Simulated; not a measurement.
## Band gap of cubic perovskite CsSnI3 (cubic high-temperature phase) at several levels of theory

No measured gap is used here.

```tsv
level (code)	value (eV)	cell (Å³/atom)
LDA+SOC	[?]	48.11
BLYP	[?]	48.11
PBE-D3(BJ)	0.26	47.24
rVV10	0.38	48.24
r²SCAN+SOC	0.06 (direct)	48.11
r²SCAN-D4	0.39	47.48
r²SCAN+rVV10	0.29	46.67
B3LYP (VWN-RPA form)	1.22	48.11
HSE06+SOC	0.25 (direct)	48.11
Hartree–Fock	[?]	56.60
G0W0@PBEsol	0.88 ± 0.06	48.11
```

**Question.** Some entries are withheld; supply them.

**Answer.** 
- LDA+SOC, value (eV): 0.08 (direct)
- BLYP, value (eV): 0.49
- Hartree–Fock, value (eV): 5.81

Computed values are for a static lattice. Spin–orbit coupling is included only where a level's name says +SOC; with heavier elements it mostly lowers gaps and can invert bands. The tiny gaps of LDA+SOC and r²SCAN+SOC are sizes without a sign: the band order at the gap was not checked and is probably inverted under LDA+SOC, so a larger value there need not mean a wider normal gap.  A ± on a computed value is a rough bar: the spread of its extrapolation, a floor set from checks against published values, or a statistical error. PBE-D3(BJ), rVV10, r²SCAN-D4, r²SCAN+rVV10: the gap is read on the k mesh or supercell of the run alone and can be too large. PBE-D3(BJ), rVV10, r²SCAN-D4, r²SCAN+rVV10, Hartree–Fock: the relaxation could not lower the start's symmetry, so the cell can be a saddle point above a distorted one. Hartree–Fock: the cell is over a tenth larger than the published one (the phase is the same; Hartree–Fock leaves out correlation, and with it the dispersion attraction). Values are at the measured cell; PBE-D3(BJ) at the level's own relaxed cell; rVV10 at the level's own equilibrium cell; r²SCAN-D4 at the level's own equilibrium cell; r²SCAN+rVV10 at the level's own relaxed cell; Hartree–Fock at the level's own relaxed cell. Cutoffs and k meshes differ between the levels. The program's density-functional and Hartree–Fock values are scalar-relativistic unless marked +SOC, with PAW data made under PBE.
